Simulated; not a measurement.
# BeF2 (P3₁21, No. 152)

Method: PBEsol (plane waves, PAW).

Run with plane-wave cutoff 500 eV, 12×12×8 k mesh (along the axes of the cell as run), Fermi–Dirac smearing 0.05 eV, scalar-relativistic PAW data made under PBE.

Cell (relaxed at this level):

Space group P3₁21 (No. 152); a = b = 4.7548 Å, c = 5.2027 Å, α = β = 90.00°, γ = 120.00°

| atom | site | symmetry | x | y | z |
|---|---|---|---|---|---|
| Be | 3a | .2. | 0.5305 | 0.5305 | 0.0000 |
| F | 6c | 1 | 0.4150 | 0.2684 | 0.2147 |

| Quantity | Value |
|---|---|
| band gap | 8.38 eV (on the SCF k mesh) |

Computed values are for the static lattice.

The program is an electronic-structure code.
